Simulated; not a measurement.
## One structure in several materials: (110) film, 4 layers, bare

Computed with PBE (plane waves to 420 eV, PAW).

Model cells with vacuum, each cut from its own PBE crystal and relaxed in the symmetry of the start; in-plane lattice held, smallest surface cell. Spin was allowed only where a name says so.

No spin-orbit coupling.

```
material          gap (eV)
----------------  --------
MgO (rock salt)       1.97
LiCl (rock salt)         …
LiF (rock salt)       6.20
SrO (rock salt)       1.82
LiH (rock salt)          …
```

Question: Some entries are withheld; supply them.

Answer: 
- LiCl (rock salt), gap (eV): 5.21
- LiH (rock salt), gap (eV): 3.37
